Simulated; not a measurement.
A geometry from early in the relaxation of a constructed model of the (110) surface of bcc Mo, p(2x2) surface alloy, Sb on one Mo site of the top plane (bottom of the slab: a bare face, its two planes held).

```xyz
24
Lattice="5.4747 0.0000 0.0000 -1.8249 5.1616 0.0000 0.0000 0.0000 27.5000" Properties=species:S:1:pos:R:3 pbc="T T T"
Mo     0.9124     1.2904     8.1737
Mo     0.0000     3.8712     8.1737
Mo     3.6498     1.2904     8.1737
Mo     2.7374     3.8712     8.1737
Mo     1.8249     2.5808    10.4087
Mo     2.7374     0.0000    10.4087
Mo    -0.9124     2.5808    10.4087
Mo     0.0000     0.0000    10.4087
Mo     2.7360     3.8693    12.6373
Mo     3.6548     1.2868    12.6529
Mo    -0.0050     3.8748    12.6529
Mo     0.9138     1.2923    12.6373
Mo     0.0000     0.0000    14.8826
Mo    -0.9124     2.5808    14.8773
Mo     2.7374     0.0000    14.8773
Mo     1.8249     2.5808    14.8658
Mo     0.8889     1.2571    17.0775
Mo     0.0219     3.8557    17.1343
Mo     3.6279     1.3059    17.1343
Mo     2.7609     3.9045    17.0775
Sb     1.8249     2.5808    19.5258
Mo     2.7374     0.0000    19.2769
Mo    -0.9124     2.5808    19.2769
Mo     0.0000     0.0000    19.2694
```

Slab: 24 atoms, 11.2 Å thick at the start; k 7x7x1, smearing 0.1 eV, dipole-corrected; one frame; start symmetry kept, larger cells not searched; no spin, no spin-orbit, no U.

Question: Which of the free atoms feel forces over three tenths of the largest with PBE, and what are they? Held atoms (counted from 1): 1, 2, 3, 4, 5, 6, 7, 8.

Answer: 

| atom | Fx (eV/Å) | Fy | Fz |
|---|---|---|---|
| Sb21 | 0.00 | 0.00 | 0.98 |
| Mo22 | 0.00 | 0.00 | -0.47 |
| Mo23 | 0.00 | 0.00 | -0.47 |
| Mo17 | 0.21 | 0.30 | 0.21 |
| Mo20 | -0.21 | -0.30 | 0.21 |
| Mo18 | 0.24 | -0.17 | 0.01 |
| Mo19 | -0.24 | 0.17 | 0.01 |
